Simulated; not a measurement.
Consider CsSnI3 in the cubic perovskite structure (space group Pm-3m, No. 221; a = 6.1304 Å).

Perturbation: a hydrostatic pressure of 75 GPa.

Levels (PAW): PBEsol (420 eV, spin-orbit coupling left out); r2SCAN (500 eV, no spin-orbit coupling).

The geometry is relaxed with PBEsol.

```
Quantity           Result
---------------  --------
PBEsol pressure  75.0 GPa
```

With r2SCAN at the same geometry, the pressure increases by 7.8 GPa, from 75.0 GPa to 82.8 GPa.

Single points use the geometry relaxed with PBEsol. Their cutoffs differ, which shifts pressures a little. Load acts through the strain it causes; cell and atoms are relaxed under it. No phonon test of stability was made. Competing high-pressure phases were not computed. All final runs are without spin polarisation. Many cubic perovskites are stable only at high temperature; tilts and polar distortions were not tested.
